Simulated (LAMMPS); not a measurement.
Impacts with the tilt varied (azimuth 22°, or 0° at normal incidence); first case: 17 independent impacts of a 500 eV Si atom on a fresh (001) slab of C (diamond structure) at 300 K, 0° from the normal (azimuth 0°), each followed for 5.9 ps in a slab 49 Å deep.

Method: classical MD, pair style tersoff/zbl, file SiC.tersoff.zbl, run in LAMMPS.

| tilt (°) | sputter yield | vacant sites deeper than 4 Å (surface layers left out) | mean depth of stopped ions | reflected |
|---|---|---|---|---|
| 0 | 0.3 ± 0.1 atoms/ion | 1.2 ± 0.1 | 5.3 ± 0.3 Å | 0 of 17 |
| 7 | 0.3 ± 0.1 atoms/ion | 0.9 ± 0.2 | 5.5 ± 0.3 Å | 0 of 18 |
| 45 | 1.4 ± 0.3 atoms/ion | 0.5 ± 0.2 | 3.5 ± 0.4 Å | 0 of 16 |
| 65 | 2.1 ± 0.4 atoms/ion | 0 | 0.1 ± 0.3 Å | 5 of 13 |

Caution: no electronic stopping, which lengthens ranges.

Caution: depths under zero lie above the old surface, the extra atoms can include the ion, and sites are counted after a short relaxation.

Caution: the (001) face starts bulk-cut, without dimer rows.

Uncertainties are statistical and leave out the potential's own error.
